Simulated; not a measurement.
**P: alloy series**

Base system: P in the black-P type structure (space group Cmce, No. 64; a = 3.3022 Å, b = 10.6908 Å, c = 4.4667 Å; layered, stacked along the Cartesian y axis).

The other end (x = 1) is Bi (space group Cmce, No. 64; a model cell, its experimental status unchecked; layered, stacked along the Cartesian y axis): 35.31 Å³/atom, gap zero; this end may not be an ambient phase.

Bi replaces a fraction x of P; each row is one arrangement (x, atoms in the cell, starting space group or random), fully relaxed.

Level of theory: r2SCAN+rVV10/PAW, scalar-relativistic without spin-orbit coupling.

Notes on the quantities. mixing energy: to 0.01 eV only: unlike meshes or grids; against an end that may be hypothetical; deviation of the volume from the linear: Vegard-type) interpolation.

| variant | mixing energy | deviation of the volume from the linear | density | shortest interatomic distance |
|---|---|---|---|---|
| base | – | – | 2.61 g/cm³ | 2.213 Å |
| x(Bi) = 0.375, 8 atoms, Pm | +0.13 eV/atom | -3.7 % | 6.59 g/cm³ | 2.188 Å |
| x(Bi) = 0.5, 8 atoms, Pm | +0.15 eV/atom | -1.5 % | 7.35 g/cm³ | 2.208 Å |
| x(Bi) = 0.75, 8 atoms, P2_1 | +0.07 eV/atom | -0.8 % | 8.77 g/cm³ | 2.684 Å |

Each cell is one ordered arrangement of few atoms, which overstates ordering effects compared with a random alloy. With Bi present, leaving out spin-orbit coupling can change the band edges. Stability against distortions was not tested. The final runs are not spin-polarised. Bi changed shape or symmetry markedly on relaxing and may have left the parent's structure type. Under x(Bi) = 0.5, 8 atoms, Pm and x(Bi) = 0.75, 8 atoms, P2_1 the cell changed shape so far that it is another structure. Gaps under 0.05 eV, about the width of the smearing, are given as zero. This is not the structure that Bi has at room temperature and ambient pressure. The zero or small gap of Bi3P5, P and Bi3P can change with the level of theory.
